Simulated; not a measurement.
# wurtzite BeO: the defect Si_Be

Computed with PBE, PAW (plane waves to 420 eV). Cell: 96 sites, 3×2×2; final energies on a 2×2×2 shifted mesh. Site at the start: the Be site. Charged cells carry a point-charge image correction with potential alignment at far atoms. Dielectric constants: PBE linear response of the host. These values are not converged in cell size to better than tenths of an eV.  Spin–orbit coupling is left out. Each state is the lowest found from its start.

```json
[
 {"charge": "+2", "moment (μB)": "not spin-polarised", "largest move off a lattice site (Å)": "0.12", "image correction with alignment (eV)": "1.52"},
 {"charge": "+1", "moment (μB)": "1.0", "largest move off a lattice site (Å)": "0.25", "image correction with alignment (eV)": "0.48"},
 {"charge": "0", "moment (μB)": "not spin-polarised", "largest move off a lattice site (Å)": "0.39", "image correction with alignment (eV)": "0.00"},
 {"charge": "−1", "moment (μB)": "1.0", "largest move off a lattice site (Å)": "0.54", "image correction with alignment (eV)": "0.11"}
]
```

Transition levels above the valence-band maximum: ε(+2/+1) = 5.07 eV; ε(+1/0) = 4.81 eV; ε(0/−1) = 6.52 eV. On the lower envelope of the bound states, inside the gap: (+2/0) at 4.94 eV; (0/−1) at 6.52 eV; the others aren't thermodynamic.

Flagged in the runs: a host whose relaxation on this sampling wasn't shown to rest, a strain field that reaches the edge of the cell.
